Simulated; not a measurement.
Starting structure for H2O on monolayer 1H MoS2, one in a 3x3 cell, started at the site 'top S'.

Host crystal: monolayer 1H MoS2, with a band gap (PBE, scalar-relativistic without spin-orbit coupling).

```
CELL_PARAMETERS angstrom
      9.55396     0.00000     0.00000
     -4.77698     8.27397     0.00000
      0.00000     0.00000    22.50000
ATOMIC_POSITIONS crystal
  Mo 0.11111 0.22222 0.50000
  Mo 0.11111 0.55556 0.50000
  Mo 0.11111 0.88889 0.50000
  Mo 0.44444 0.22222 0.50000
  Mo 0.44444 0.55556 0.50000
  Mo 0.44444 0.88889 0.50000
  Mo 0.77778 0.22222 0.50000
  Mo 0.77778 0.55556 0.50000
  Mo 0.77778 0.88889 0.50000
  S  0.22222 0.11111 0.56945
  S  0.22222 0.44444 0.56945
  S  0.22222 0.77778 0.56945
  S  0.55556 0.11111 0.56945
  S  0.55556 0.44444 0.56945
  S  0.55556 0.77778 0.56945
  S  0.88889 0.11111 0.56945
  S  0.88889 0.44444 0.56945
  S  0.88889 0.77778 0.56945
  S  0.22222 0.11111 0.43055
  S  0.22222 0.44444 0.43055
  S  0.22222 0.77778 0.43055
  S  0.55556 0.11111 0.43055
  S  0.55556 0.44444 0.43055
  S  0.55556 0.77778 0.43055
  S  0.88889 0.11111 0.43055
  S  0.88889 0.44444 0.43055
  S  0.88889 0.77778 0.43055
  O  0.22222 0.11111 0.66368
  H  0.33155 0.20417 0.67034
  H  0.23849 0.01805 0.67034
```

Calculation: PBE (plane waves to 420 eV, PAW).

Model: 30-atom slab, 2x2x1 mesh, Fermi-Dirac 0.01 eV, dipole correction, 1 atoms held, the rest relaxed; no symmetry held; no spin, no spin-orbit, no U, no dispersion correction. Held atoms (counted from 1): 5.

### Question
Which atoms move most when this structure relaxes, how far, and what energy is gained?

### Answer
the energy falls by 1.40 eV. At the end no host atom lies within bonding distance. In PBE it is, or lies within 0.03 eV of, the lowest of the starts that converged. Moves over a fifth of the largest (Å, atoms counted from 1):

```json
[
 {"atom": "O28", "Δx": "0.05", "Δy": "0.25", "Δz": "1.71"},
 {"atom": "H29", "Δx": "0.18", "Δy": "0.11", "Δz": "1.56"},
 {"atom": "H30", "Δx": "-0.12", "Δy": "0.16", "Δz": "1.55"}
]
```

Path of the relaxation:

```
step  E − E_final (eV)  largest force component (eV/Å)
----  ----------------  ------------------------------
1                1.399                           3.830
4                0.199                           0.617
6                0.055                           0.158
9                0.008                           0.048
14               0.003                           0.234
17               0.001                           0.006
19               0.000                           0.055
22               0.000                           0.015
```
